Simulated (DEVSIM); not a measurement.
System: TiN/Si3N4/p-GaAs capacitor, at 300 K.

```csv
layer (left to right),material,thickness (nm),Na (cm⁻³)
1,Si3N4,22.0,-
2,GaAs,16000,1.6e15
```

Metal gate on the left, work function 4.7 eV. Fixed charge at the semiconductor interface 0 cm⁻² (in units of +e); interface traps 3.2e11 cm⁻² eV⁻¹, uniform in energy, neutral level at 0.3 of the gap above the valence band.

The device is made up for the run: typed textbook-type constants, with dimensions and the other settings drawn at random. Values at 300 K.

| parameter | Si3N4 | GaAs |
|---|---|---|
| gap (eV) | 5.1 | 1.424 |
| affinity (eV) | 2.1 | 4.07 |
| permittivity | 7.5 | 12.9 |
| Nc (cm⁻³) | - | 4.7e17 |
| Nv (cm⁻³) | - | 9e18 |

DEVSIM, 1D Poisson equation in equilibrium, Boltzmann statistics, complete ionisation; no quantum confinement or tunnelling. Metal contacts follow the ideal Schottky-Mott rule: no Fermi-level pinning, no interface dipoles.

Problem. Tabulate band edges, carrier densities and field at 0.2 V on the gate.

Solution. Energies count from the Fermi level of the right contact; mesh points crowd at the junctions.

```csv
x (μm),Ec (eV),Ev (eV),n (cm⁻³),p (cm⁻³),field (V/cm)
0.000,2.400,-2.700,< 1e2,< 1e2,62000
0.001829,2.411,-2.689,< 1e2,< 1e2,62000
0.006228,2.438,-2.662,< 1e2,< 1e2,62000
0.01500,2.493,-2.607,< 1e2,< 1e2,62000
0.02075,2.528,-2.572,< 1e2,< 1e2,62000
0.02226,0.566,-0.858,1.4e8,35000,17000
0.02464,0.570,-0.854,1.2e8,41000,16000
0.03509,0.587,-0.837,6.4e7,79000,16000
0.05893,0.625,-0.799,1.5e7,340000,16000
0.1226,0.721,-0.703,370000,1.4e7,14000
0.3023,0.941,-0.483,< 1e2,6.9e10,10000
1.076,1.200,-0.224,< 1e2,1.5e15,83
2.842,1.201,-0.223,< 1e2,1.6e15,≈ 0
7.559,1.201,-0.223,< 1e2,1.6e15,≈ 0
13.74,1.201,-0.223,< 1e2,1.6e15,≈ 0
15.17,1.201,-0.223,< 1e2,1.6e15,≈ 0
15.70,1.201,-0.223,< 1e2,1.6e15,≈ 0
15.91,1.201,-0.223,< 1e2,1.6e15,≈ 0
15.99,1.201,-0.223,< 1e2,1.6e15,≈ 0
16.01,1.201,-0.223,< 1e2,1.6e15,≈ 0
16.02,1.201,-0.223,< 1e2,1.6e15,≈ 0
16.02,1.201,-0.223,< 1e2,1.6e15,≈ 0
```
